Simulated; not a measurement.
Input:

End structure of the (111) surface of rutile-type MgF2 in its 1x1 cell (cut with top plane Mg, bottom plane Mg), relaxed from an ideal cut (the real face may reconstruct), outermost plane spacing 0.89 Å in the ideal cut (one of several cuts of this face), with 1 Mg a cell over the bulk's ratio, from a spin-polarised start:

```xyz
31
Lattice="5.6248 0.0000 0.0000 1.7007 5.3615 0.0000 0.0000 0.0000 27.5000" Properties=species:S:1:pos:R:3 pbc="T T T"
Mg     5.6872     4.1625     8.1144
F      2.6867     1.9664     9.0172
F      5.5428     2.4175     9.1392
F      3.9802     4.5524     9.1392
Mg     1.1840     0.8666     9.3427
F      6.8730     5.0304     9.4563
Mg     3.8824     2.8415    10.2766
F      1.0242     0.7496    11.3038
F      3.8421     1.1893    11.4871
F      2.2953     3.3027    11.4871
Mg     6.7214     4.9194    11.4899
F      5.0994     3.7323    11.6887
Mg     2.2390     1.6388    12.6358
F      6.6446     4.8632    13.5018
F      3.8473     5.3097    13.7500
F      6.2244     2.0618    13.7500
Mg     5.0358     3.6857    13.7500
F      3.4270     2.5083    13.9982
Mg     0.5072     0.3712    14.8642
F      4.9722     3.6392    15.8113
F      2.1516     4.0688    16.0129
F      4.5289     0.8207    16.0129
Mg     3.3503     2.4521    16.0101
F      1.7221     1.2604    16.1962
Mg     6.1893     4.5300    17.2234
F      3.1987     2.3411    18.0437
F      6.0915     2.8191    18.3608
F      4.5289     4.9540    18.3608
Mg     1.5623     1.1434    18.1573
F      0.0596     0.0436    18.4828
Mg     4.3845     3.2090    19.3856
```

Model: 31-atom slab, F20Mg11, 11.3 Å thick at the start, 5x5x1 mesh, Fermi-Dirac 0.025 eV, dipole correction, all atoms relaxed; symmetry of the start imposed; spin-polarised from one start with parallel moments (other orders not tried), ending with about 2.0 μB a cell, a value that depends on the mesh; orders that need a larger cell were not tried, no spin-orbit, no U. Its gap by band count is narrow, 0.20 eV on this mesh, and the smearing reaches across it.

### Question
Estimate the ionisation potential (bulk valence edge below the top vacuum level) that PBE returns for this input.

### Answer
9.63 eV
